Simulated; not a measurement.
The starting structures come from a database of crystals and need not be the phases stable at ambient conditions.

 Where the default PAW files enter, the runs use the earlier of the program's two default sets.

**Evanescent states of ZrP2(HO3)2 (P-3, not sure to be the ambient phase, 11 atoms a cell, 12.7 Å³ an atom) along the normal of (001)**

Level of theory: PBEsol (plane waves, PAW).

No gap correction and no spin-orbit coupling.

Energies count from the valence-band top; κ is the least over a 6×6 mesh across the current.

| E (eV) | κ (1/Å) | where |
|---|---|---|
| 0.10 | 0.272 | Γ |
| 0.32 | 0.423 | Γ |
| 0.53 | 0.503 | Γ |
| 0.73 | 0.545 | off Γ |
| 0.94 | 0.561 | off Γ |
| 1.16 | [?] | off Γ |
| 1.36 | [?] | off Γ |
| 1.57 | [?] | off Γ |
| 1.78 | [?] | off Γ |
| 2.00 | [?] | off Γ |
| 2.21 | [?] | off Γ |
| 2.42 | [?] | off Γ |
| 2.62 | [?] | off Γ |
| 2.83 | [?] | off Γ |
| 3.04 | [?] | off Γ |
| 3.25 | [?] | off Γ |
| 3.46 | [?] | off Γ |
| 3.67 | 0.510 | off Γ |
| 3.88 | 0.485 | off Γ |
| 4.09 | 0.453 | off Γ |
| 4.30 | 0.382 | Γ |
| 4.51 | 0.052 | Γ |

### Question
Some entries are withheld; supply them.

### Answer

- 1.16, κ (1/Å): 0.572
- 1.36, κ (1/Å): 0.581
- 1.57, κ (1/Å): 0.587
- 1.78, κ (1/Å): 0.590
- 2.00, κ (1/Å): 0.591
- 2.21, κ (1/Å): 0.589
- 2.42, κ (1/Å): 0.585
- 2.62, κ (1/Å): 0.579
- 2.83, κ (1/Å): 0.571
- 3.04, κ (1/Å): 0.560
- 3.25, κ (1/Å): 0.547
- 3.46, κ (1/Å): 0.530
